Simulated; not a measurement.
**Response to strain in K2Sn2O3**

Take K₂Sn₂O₃ (space group R-3m, No. 166; a = 6.022 Å, c = 14.089 Å (hexagonal axes)) as the base. Axes: x lies along a and z along c of the hexagonal cell.

Strains are applied to the cell and any free atomic positions relax; under biaxial strain the out-of-plane vector relaxes too; under stress the whole cell relaxes.

Levels (PAW): PBEsol (420 eV, no SOC); r2SCAN (500 eV, no spin-orbit coupling); HSE06 (420 eV, scalar-relativistic without spin-orbit coupling).

Band gaps by level, all at the geometries relaxed with PBEsol:

```tsv
case	PBEsol	r2SCAN	HSE06
base	0.98 eV	1.32 eV	1.70 eV
biaxial strain −2.09 %, plane normal [001], relaxed out of plane	0.87 eV	(withheld)	1.56 eV
isotropic strain −2.50 %	0.73 eV	1.06 eV	(withheld)
uniaxial stress, 5 GPa compression along z	0.77 eV	(withheld)	1.48 eV
```

**Question.** Complete the table.

**Answer.** 
- biaxial strain −2.09 %, plane normal [001], relaxed out of plane, r2SCAN: 1.21 eV
- isotropic strain −2.50 %, HSE06: 1.41 eV
- uniaxial stress, 5 GPa compression along z, r2SCAN: 1.11 eV

Single points use the geometry relaxed with PBEsol. Stability under load was not tested beyond the relaxation.
